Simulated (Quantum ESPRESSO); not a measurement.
## Convergence test for CsPbBr3 (Pnma, 20 atoms in the cell)

```
CELL_PARAMETERS angstrom
      8.37692     0.00000     0.00000
      0.00000    11.77081     0.00000
      0.00000     0.00000     8.02736
ATOMIC_POSITIONS crystal
  Cs 0.43984 0.25000 0.51945
  Cs 0.56016 0.75000 0.48055
  Cs 0.06016 0.75000 0.01945
  Cs 0.93984 0.25000 0.98055
  Pb 0.00000 0.50000 0.50000
  Pb 0.50000 0.50000 0.00000
  Pb 0.50000 0.00000 0.00000
  Pb 0.00000 0.00000 0.50000
  Br 0.99374 0.75000 0.55967
  Br 0.00626 0.25000 0.44033
  Br 0.50626 0.25000 0.05967
  Br 0.49374 0.75000 0.94033
  Br 0.20102 0.03170 0.80279
  Br 0.79898 0.96830 0.19721
  Br 0.29898 0.96830 0.30279
  Br 0.70102 0.03170 0.69721
  Br 0.70102 0.46830 0.69721
  Br 0.29898 0.53170 0.30279
  Br 0.79898 0.53170 0.19721
  Br 0.20102 0.46830 0.80279
```

Level of theory: PBE, PseudoDojo standard norm-conserving (PBE) pseudopotentials (plane waves; Quantum ESPRESSO).

The starting cell comes from a database of computed structures (which also holds hypothetical and non-ambient phases and stackings), without a prior relaxation at this level. Its lattice was rescaled by a random factor within 2.5 % of one. Spin-orbit coupling is off.

Held fixed: occupations = fixed; potentials = {Cs: Cs.upf, Pb: Pb.upf, Br: Br.upf}; K_POINTS = automatic 2 1 2 0 0 0; nbnd = 92; conv_thr = 1e-10 Ry.

ΔF is the free energy per atom less that of the last row (75 Ry).

| ecutwfc | ΔF (meV/atom) | pressure (GPa) | largest force (eV/Å) | gap on the mesh (eV) | plane waves | iterations |
|---|---|---|---|---|---|---|
| 26 Ry | 3116.4 | -47.90 | 0.238 | 1.933 | 12008 | 11 |
| 32 Ry | 711.1 | -14.92 | 0.252 | 1.904 | 16348 | 11 |
| 39 Ry | 87.0 | -1.40 | 0.249 | 1.903 | 22018 | 11 |
| 46 Ry | 7.0 | 1.30 | 0.249 | 1.908 | 28160 | 11 |
| 52 Ry | 0.90 | 1.60 | 0.249 | 1.910 | 33880 | 11 |
| 58 Ry | 0.26 | 1.62 | 0.249 | 1.911 | 39922 | 10 |
| 65 Ry | 0.10 | 1.63 | 0.249 | 1.911 | 47364 | 10 |
| 75 Ry | 0.00 | 1.63 | 0.249 | 1.911 | 58698 | 11 |

Pressure within 0.5 GPa of the last row: from ecutwfc = 46 Ry on; the one before it is off by 3.0 GPa. The value it settles on is 1.6 GPa at this level of theory and with the other settings as held.

The gap is read on the k-point mesh of the run and can differ from the gap over the whole zone at this level.
